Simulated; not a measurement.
Structure of amorphous C₄₄W₁₂ (periodic cell): The frame is taken from the quench, at a set temperature of 300 K (mean kinetic temperature of the stretch 526 K), run with the CHGNet potential and a short-range wall. The volume is set by the preparation, not predicted. It is a model cell: composition and starting density were chosen by hand, and all elements were melted together. Levels lie close to the Fermi energy in this frame, and no moments were tried. The stretch lasted under a few ps.

```
W3C11
1.0
    8.96600     0.00000     0.00000
    0.00000     8.96600     0.00000
    0.00000     0.00000     8.96600
C W
44 12
Direct
  0.40723   0.52607   0.00566
  0.13291   0.04609   0.92923
  0.65389   0.34828   0.96801
  0.61908   0.07302   0.02453
  0.19679   0.27611   0.78684
  0.35254   0.96569   0.32973
  0.66467   0.71202   0.28112
  0.78975   0.56488   0.47985
  0.29375   0.49372   0.09940
  0.79439   0.64140   0.34470
  0.25348   0.15175   0.87841
  0.94952   0.12899   0.43615
  0.43148   0.46669   0.65509
  0.18819   0.58013   0.17174
  0.30842   0.10980   0.29791
  0.92763   0.63667   0.25398
  0.97766   0.03557   0.86534
  0.22939   0.20304   0.40692
  0.15641   0.60780   0.58637
  0.40969   0.82564   0.27751
  0.82189   0.77819   0.02350
  0.05202   0.35987   0.82572
  0.02814   0.50013   0.90606
  0.47455   0.78367   0.89210
  0.10473   0.54289   0.44582
  0.53817   0.08113   0.64640
  0.57859   0.39774   0.61979
  0.06889   0.58761   0.29409
  0.54782   0.76007   0.35645
  0.74430   0.46400   0.93611
  0.69402   0.43576   0.51852
  0.81081   0.07605   0.43115
  0.56064   0.80926   0.76515
  0.91316   0.76491   0.69351
  0.17705   0.91481   0.00560
  0.07831   0.72121   0.67885
  0.88912   0.12953   0.78362
  0.57659   0.91813   0.64740
  0.08126   0.20425   0.44200
  0.57419   0.21680   0.97224
  0.59521   0.05240   0.18318
  0.89169   0.51282   0.00024
  0.88272   0.65296   0.09866
  0.92510   0.29219   0.75928
  0.59929   0.83311   0.07658
  0.24178   0.53586   0.83056
  0.56231   0.56102   0.82764
  0.58983   0.99005   0.39458
  0.37097   0.06410   0.07817
  0.77285   0.91182   0.81881
  0.92253   0.51087   0.65797
  0.74077   0.21995   0.61128
  0.02830   0.76128   0.90183
  0.31406   0.74987   0.06048
  0.44822   0.24489   0.77323
  0.21161   0.37407   0.56820
```

Computed with PBE, scalar-relativistic without spin-orbit coupling (plane waves to 420 eV, PAW). Sampling: one k-point at (1/4, 1/4, 1/4); Fermi-Dirac width 0.05 eV; no spin polarisation. One k-point is coarse where levels lie close to the Fermi energy, as here: forces can move by some tenths of an eV/Å on a denser mesh.

Q: What static pressure (without the ions' kinetic part) does the frame have on this sampling and cutoff?

A: -7.03 GPa

Q: Give the DFT forces beside those of the CHGNet potential, and the mean absolute difference of the components.

A: 
```csv
atom,Fx,Fy,Fz,Fx CHGNet,Fy CHGNet,Fz CHGNet
C1,0.40,-0.48,-0.90,0.86,-0.63,-1.16
C2,-0.99,0.36,-1.74,-0.13,0.41,-0.25
C3,-0.72,0.25,-1.00,0.01,0.08,-0.07
C4,-0.55,-0.54,1.84,-0.07,-0.89,0.80
C5,0.41,1.35,0.85,1.00,0.33,0.44
C6,-0.24,-0.95,-0.52,-0.31,0.34,0.36
C7,3.11,-1.91,-0.89,1.26,-0.71,-1.04
C8,-1.03,-2.39,0.96,-1.45,-1.21,0.10
C9,-0.04,1.03,0.47,-1.40,0.48,1.30
C10,0.13,0.87,-1.13,1.02,-0.51,0.47
C11,-2.14,-1.20,0.46,-1.47,-0.18,0.34
C12,-1.05,0.55,0.05,0.44,0.40,-0.07
C13,0.20,-1.81,-0.17,-0.45,-0.57,0.25
C14,-0.89,-0.25,1.62,-0.79,-0.06,1.08
C15,-0.89,0.08,1.45,-0.31,-0.32,0.21
C16,-0.71,0.48,0.39,-0.62,0.35,-0.43
C17,1.94,-0.61,1.32,1.37,-0.79,0.67
C18,0.89,0.49,-1.15,0.17,-0.29,-0.38
C19,-2.98,1.33,0.29,-1.43,0.63,0.30
C20,0.40,0.17,1.19,0.63,-0.62,0.29
C21,-1.34,0.27,-0.32,-0.62,0.86,-1.18
C22,0.65,-0.11,-0.27,0.59,-0.76,0.30
C23,-2.13,-1.17,2.09,-1.49,0.23,0.95
C24,-0.89,-0.46,-0.61,-0.47,0.11,-1.07
C25,0.04,-0.21,1.18,0.10,0.08,0.44
C26,0.89,-1.43,-0.58,0.74,-2.30,-0.07
C27,-0.87,1.81,0.36,-0.24,0.13,0.22
C28,1.15,-0.32,-1.04,1.70,-0.65,-0.74
C29,-4.22,2.58,-0.16,-2.65,1.20,-0.04
C30,0.52,-0.92,1.08,0.96,-0.13,0.72
C31,1.67,0.28,0.91,0.95,0.71,0.38
C32,0.43,0.67,0.09,0.38,0.49,-0.01
C33,-1.04,0.32,-2.00,0.25,-0.07,-0.89
C34,1.35,-0.85,-0.38,1.05,-0.31,0.30
C35,0.63,0.11,0.41,0.33,1.39,-0.68
C36,-1.41,-0.30,-1.09,-0.56,-0.67,-0.74
C37,0.05,1.67,-1.06,-0.20,1.00,-0.30
C38,0.00,0.59,1.34,-0.17,1.73,0.06
C39,-0.26,-0.74,0.69,-1.75,-0.58,0.43
C40,0.89,0.46,-0.99,-0.02,0.83,-0.70
C41,1.21,0.19,-1.64,0.84,-0.08,-0.48
C42,0.23,1.67,-1.04,-0.06,0.43,-1.24
C43,2.35,-0.49,-2.48,1.01,-0.87,-0.85
C44,-2.70,-2.31,-0.43,-1.78,-1.36,-0.95
W45,1.54,0.62,2.58,1.49,0.91,1.56
W46,1.00,-0.49,-1.40,0.11,-0.40,-1.25
W47,-0.60,0.58,1.84,-1.29,0.46,0.97
W48,1.62,0.19,1.72,0.30,0.89,0.88
W49,0.54,-0.16,-0.61,0.23,0.70,-0.90
W50,2.14,-0.78,-0.27,0.84,-0.20,-0.04
W51,1.11,1.06,-1.87,1.07,0.62,0.12
W52,-0.17,-0.54,-0.58,0.16,-0.43,0.15
W53,0.54,-0.30,1.96,-0.30,-0.65,0.49
W54,-0.73,1.32,0.20,0.14,-0.82,0.79
W55,0.25,1.22,-0.12,-0.38,1.40,0.16
W56,0.32,-0.85,-0.90,0.40,-0.11,0.03
```
(forces in eV/Å)
Mean absolute difference 0.662 eV/Å against an r.m.s. DFT component of 1.18 eV/Å.
